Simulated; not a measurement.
**TiGe2, point defects**

Start from a 12-atom supercell of TiGe2 (space group Fddd, No. 70; axes of the conventional cell, which is larger than the supercell: a = 5.0731 Å, b = 8.6619 Å, c = 8.8256 Å) at its relaxed geometry.

One neutral defect a cell, atoms relaxed at fixed cell.

Levels (PAW, earlier PAW set): PBE (420 eV, no SOC); r2SCAN (500 eV, no SOC).

The base cell above is that of PBE; each level relaxes its own structures.

```json
[
 {"case": "Ti vacancy", "pressure, PBE": "-0.3 GPa", "pressure, r2SCAN": "-0.5 GPa"},
 {"case": "Ca on a Ti site", "pressure, PBE": "9.1 GPa", "pressure, r2SCAN": "10.1 GPa"},
 {"case": "Sn on a Ge site", "pressure, PBE": "4.8 GPa", "pressure, r2SCAN": "5.3 GPa"}
]
```

The two levels differ most for Ca on a Ti site. They put the cases in the same order.

In so small a cell the defect repeats every few ångströms: this is an ordered compound, not a dilute defect. The final runs are not spin-polarised.
